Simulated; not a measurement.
Start of a relaxation of SrZrO3/KTaO3 cubic perovskite (001) superlattice K3Sr5Ta4Zr4O24 on SrZrO3, with like interfaces (SrZrO3 held in this type, which need not be the stable form; untilted and non-polar, as the cell's symmetry holds it, where a distortion can lie lower):

```
CELL_PARAMETERS angstrom
      4.17207     0.00000     0.00000
      0.00000     4.17207     0.00000
      0.00000     0.00000    32.54316
ATOMIC_POSITIONS crystal
  Sr 0.00000 0.00000 0.00000
  O  0.50000 0.50000 0.00000
  Zr 0.50000 0.50000 0.06410
  O  0.50000 0.00000 0.06410
  O  0.00000 0.50000 0.06410
  Sr 0.00000 0.00000 0.12820
  O  0.50000 0.50000 0.12820
  Zr 0.50000 0.50000 0.19230
  O  0.50000 0.00000 0.19230
  O  0.00000 0.50000 0.19230
  Sr 0.00000 0.00000 0.25640
  O  0.50000 0.50000 0.25640
  Zr 0.50000 0.50000 0.32050
  O  0.50000 0.00000 0.32050
  O  0.00000 0.50000 0.32050
  Sr 0.00000 0.00000 0.38460
  O  0.50000 0.50000 0.38460
  Zr 0.50000 0.50000 0.44870
  O  0.50000 0.00000 0.44870
  O  0.00000 0.50000 0.44870
  Sr 0.00000 0.00000 0.51280
  O  0.50000 0.50000 0.51280
  Ta 0.50000 0.50000 0.57508
  O  0.50000 0.00000 0.57508
  O  0.00000 0.50000 0.57508
  K  0.00000 0.00000 0.63552
  O  0.50000 0.50000 0.63552
  Ta 0.50000 0.50000 0.69596
  O  0.50000 0.00000 0.69596
  O  0.00000 0.50000 0.69596
  K  0.00000 0.00000 0.75640
  O  0.50000 0.50000 0.75640
  Ta 0.50000 0.50000 0.81684
  O  0.50000 0.00000 0.81684
  O  0.00000 0.50000 0.81684
  K  0.00000 0.00000 0.87729
  O  0.50000 0.50000 0.87729
  Ta 0.50000 0.50000 0.93773
  O  0.50000 0.00000 0.93773
  O  0.00000 0.50000 0.93773
```

All values below come from PBE (plane waves to 420 eV, PAW). No spin–orbit coupling; the runs are not spin-polarised. Its k-point mesh 9×9×1, Fermi–Dirac width 0.05 eV.

Held fixed: cell quantities a, b, angles; free forces relaxed under 0.02 eV/Å.

**Question.** What does it relax into, and how much energy is released?

**Answer.** The energy falls by 0.418 eV, and the end has space group P4/mmm, which the start had and the run cannot lower.

```
CELL_PARAMETERS angstrom
      4.17207     0.00000     0.00000
      0.00000     4.17207     0.00000
      0.00000     0.00000    32.63100
ATOMIC_POSITIONS crystal
  Sr 0.00000 0.00000 0.99947
  O  0.50000 0.50000 0.00049
  Zr 0.50000 0.50000 0.06499
  O  0.50000 0.00000 0.06483
  O  0.00000 0.50000 0.06483
  Sr 0.00000 0.00000 0.12821
  O  0.50000 0.50000 0.12853
  Zr 0.50000 0.50000 0.19253
  O  0.50000 0.00000 0.19249
  O  0.00000 0.50000 0.19249
  Sr 0.00000 0.00000 0.25640
  O  0.50000 0.50000 0.25640
  Zr 0.50000 0.50000 0.32028
  O  0.50000 0.00000 0.32032
  O  0.00000 0.50000 0.32032
  Sr 0.00000 0.00000 0.38459
  O  0.50000 0.50000 0.38427
  Zr 0.50000 0.50000 0.44781
  O  0.50000 0.00000 0.44798
  O  0.00000 0.50000 0.44798
  Sr 0.00000 0.00000 0.51333
  O  0.50000 0.50000 0.51231
  Ta 0.50000 0.50000 0.57356
  O  0.50000 0.00000 0.56952
  O  0.00000 0.50000 0.56952
  K  0.00000 0.00000 0.63622
  O  0.50000 0.50000 0.63288
  Ta 0.50000 0.50000 0.69591
  O  0.50000 0.00000 0.69492
  O  0.00000 0.50000 0.69492
  K  0.00000 0.00000 0.75640
  O  0.50000 0.50000 0.75640
  Ta 0.50000 0.50000 0.81689
  O  0.50000 0.00000 0.81789
  O  0.00000 0.50000 0.81789
  K  0.00000 0.00000 0.87658
  O  0.50000 0.50000 0.87992
  Ta 0.50000 0.50000 0.93925
  O  0.50000 0.00000 0.94329
  O  0.00000 0.50000 0.94329
```
